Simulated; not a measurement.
The parent structure is KBr in the rock salt structure (space group Fm-3m, No. 225; a = 6.705 Å). Axes: x, y, z lie along the cube axes.

The values are results of DFT with PBE, PAW potentials and a 420 eV plane-wave cutoff, no spin-orbit coupling, not measurements.

For the base:

| Quantity | Result |
|---|---|
| Band gap | 4.31 eV |
| Electron mass | 0.39 mₑ (at Γ) |

The change: biaxial strain −2.50 %, plane normal [001], relaxed out of plane (Cartesian); in-plane vectors clamped, the third vector and the atoms free.

Question: Estimate the effect on the energy relative to the base, band gap, electron mass and ratio −ε⊥/ε∥.

Answer: The energy goes up by 5.5 meV/atom; the band gap increases by 0.10 eV to 4.41 eV; the electron mass becomes 0.37 mₑ out of plane, 0.39 mₑ in plane (at Γ) (base: 0.39 mₑ (at Γ)); the ratio −ε⊥/ε∥ is 0.35.

Masses are band curvatures over ±0.01 Å⁻¹ around the edge. Whether these cells are dynamically stable was not tested.
